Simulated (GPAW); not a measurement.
GPAW 25.7.0, DFT, PBE, plane waves, PAW datasets of gpaw-data 1.0.1: diamond, atoms displaced, 2 atoms. Basis and mesh were picked for this test and aren't claimed converged.

```yaml
cell: 2.52, 2.52, 2.52 Å; 60, 60, 60°
distance_to_the_nearest_atom: 1.48 to 1.48 Å
task: scf
mode.name: pw
mode.ecut: 500 eV
xc: PBE
k mesh: 10×10×10
kpts.gamma: true
occupations.name: fermi-dirac
occupations.width: 0.001 eV
convergence.density (electrons an electron): 1e-05
maxiter: 150
parallel.sl_auto: false
parallel.augment_grids: true
eigensolver.name: dav (default)
eigensolver.niter: 2 (default)
mixer.backend: pulay (default)
mixer.method: separate (default)
mixer.beta: 0.05 (default)
mixer.nmaxold: 5 (default)
mixer.weight: 50 (default)
convergence.eigenstates (eV² an electron): 4e-08 (default)
convergence.energy (eV an electron): 0.0005 (default)
k-points after symmetry: 504
bands: 8
electrons: 8
plane_waves: 302
coarse_grid: 14*14*14
symmetry_operations: 1
```

Hardware: AMD EPYC (Zen 5), 96 cores on 1 socket, no SMT, 12 L3 cache groups.

Wall times, medians of two to five repeats, each run alone on the node (launch to exit). Unless noted, each process is bound to its own block of adjacent cores. Build: conda-forge: Open MPI, OpenMP, OpenBLAS, FFTW, ScaLAPACK, ELPA. Other compilers and libraries give other times. Scratch files lie in a memory file system.

All on 4 ranks. Base settings, kept where nothing else is said: parallel.kpt = 4, parallel.band = 1, parallel.domain = 1, parallel.order = kdb (default). The candidates, on 4 cores each, agree within 1.0 meV/atom in energy, 10 meV/Å in forces (largest component):
A. parallel.kpt = 2, parallel.band = 2
B. parallel.kpt = 2, parallel.domain = 2
C. parallel.kpt = 1, parallel.band = 2, parallel.domain = 2
D. the base settings
E. parallel.kpt = 1, parallel.domain = 4
F. parallel.order = kbd

Question: Which of these settings finishes first?

Answer: F and D, at 6.1 s, level within 8 % or the scatter of repeats. At the other end C takes 3.0× as long.

| candidate | wall time | repeats | SCF iterations |
|---|---|---|---|
| F | 6.1 s | 2 runs within 1 % | 22 |
| D | 6.1 s | 2 runs within 1 % | 22 |
| A | 10 s | 2 runs within 1 % | 22 |
| B | 10 s | 2 runs within 1 % | 22 |
| E | 16 s | 2 runs within 1 % | 22 |
| C | 18 s | 2 runs within 1 % | 22 |

From the slowest to the fastest: The largest move is in the band solver (Davidson, Orthonormalize): 14 s to 3.5 s. What the program resolved moves too: domains from 2 x 1 x 1 to 1 x 1 x 1.
